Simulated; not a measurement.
## Cubic perovskite RbCaF3 (cubic form, which distorts at low temperature)

These are PBE0 (PAW) values and carry that method's errors.

Settings: plane-wave cutoff 460 eV, 6×6×6 k mesh, Fermi–Dirac smearing 0.01 eV, scalar-relativistic PAW data made under PBE.

Cell: relaxed at this level.

```yaml
equilibrium_volume_per_atom: 17.95 Å³/atom
bulk_modulus: 50.7 GPa
band_gap: 9.34 eV (on the SCF k mesh)
smallest_direct_gap_on_the_k_points_sampled: 9.48 eV
equilibrium_lattice_constant_a: 4.477 Å
pressure derivative B′ of the bulk modulus: 4.6
```

Note: the relaxation could not lower the start's symmetry, so the cell can be a saddle point above a distorted one.

Spin–orbit coupling is not included.

The computed numbers hold no vibrational or temperature effects.
